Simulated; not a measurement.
## PbSe with two functionals, strain tensor (xx, yy, zz, yz, xz, xy) = (+0.24, −0.83, +0.23, +0.14, +0.49, −0.50) %

Start from PbSe in the rock salt structure (space group Fm-3m, No. 225; a = 6.2177 Å). Axes: x, y, z lie along the cube axes.

(Cell as relaxed with PBE.)

Levels (PAW, earlier PAW set): PBE (420 eV, no spin-orbit coupling); r2SCAN (500 eV, no spin-orbit coupling).

Each level relaxes its own structure.

```json
[
 {"base": "volume per atom", "PBE": "30.05 Å³", "r2SCAN": "29.47 Å³"},
 {"base": "lattice parameter a", "PBE": "11.750 bohr", "r2SCAN": "11.674 bohr"},
 {"base": "band gap", "PBE": "0.44 eV", "r2SCAN": "0.67 eV"}
]
```

The change: strain tensor (xx, yy, zz, yz, xz, xy) = (+0.24, −0.83, +0.23, +0.14, +0.49, −0.50) %; the atoms relax in the strained cell.

| quantity | PBE | r2SCAN |
|---|---|---|
| shortest interatomic distance | 5.826 bohr | 5.789 bohr |
| valley order (the lowest conduction-band minima on the path, energy above the VBM, named in the base's zone) | L along [11-1] 0.34 eV; L along [1-1-1] 0.40 eV; L along [111] 0.40 eV; L along [1-11] 0.43 eV | L along [11-1] 0.56 eV; L along [1-1-1] 0.62 eV; L along [111] 0.63 eV; L along [1-11] 0.66 eV |
| stress (xx, yy, zz, yz, xz, xy; compression positive) | (-0.21, 0.94, -0.20, -0.04, -0.16, 0.17) GPa | (-0.23, 1.04, -0.22, -0.05, -0.17, 0.18) GPa |
| smallest direct gap | 0.42 eV | 0.65 eV |

PBE's shortest interatomic distance lies 0.037 bohr above r2SCAN's (0.6 %); both order the valleys alike; PBE's smallest direct gap lies 0.23 eV below r2SCAN's. Neither level is exact; r2SCAN is the comparison here, not a measurement.

Spin-orbit coupling, missing from the scalar runs, can matter with Pb. Stability against distortions was not tested.
